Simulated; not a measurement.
Base system: K$_{3}$Sb (space group P6_3/mmc, No. 194).

```yaml
crystal:
  lattice:
    - [6.01479, 0.00000, 0.00000]
    - [-3.00740, 5.20897, 0.00000]
    - [0.00000, 0.00000, 10.67683]
  atoms:
    - { symbol: Sb, position: [0.33333, 0.66667, 0.25000] }
    - { symbol: Sb, position: [0.66667, 0.33333, 0.75000] }
    - { symbol: K, position: [0.00000, 0.00000, 0.25000] }
    - { symbol: K, position: [0.00000, 0.00000, 0.75000] }
    - { symbol: K, position: [0.33333, 0.66667, 0.58169] }
    - { symbol: K, position: [0.66667, 0.33333, 0.08169] }
    - { symbol: K, position: [0.33333, 0.66667, 0.91831] }
    - { symbol: K, position: [0.66667, 0.33333, 0.41831] }
```

Cartesian axes are those of the cell as printed.

Computed with PBEsol/PAW, no SOC.

Strains are applied to the cell and any free atomic positions relax.

One change was made to it. Results:

| quantity | base | after |
|---|---|---|
| energy relative to the base (free energy F) | 0 meV/atom | +3.2 meV/atom |
| shortest interatomic distance | 3.473 Å | 3.409 Å |
| smallest direct gap | 0.46 eV | 0.47 eV |

**Question.** Which change produced these results?
A) uniaxial strain ε_xx = −3.00 %
B) uniaxial strain ε_xx = −0.75 %
C) uniaxial strain ε_xx = −1.50 %

**Answer.** A, uniaxial strain ε_xx = −3.00 %. For comparison, the energy relative to the base in the other runs: uniaxial strain ε_xx = −1.50 % gives +0.8 meV/atom; uniaxial strain ε_xx = −0.75 % gives +0.2 meV/atom.

With Sb present, leaving out spin-orbit coupling can change the band edges. Gaps are read on the SCF mesh and a high-symmetry path. Whether these cells are dynamically stable was not tested.
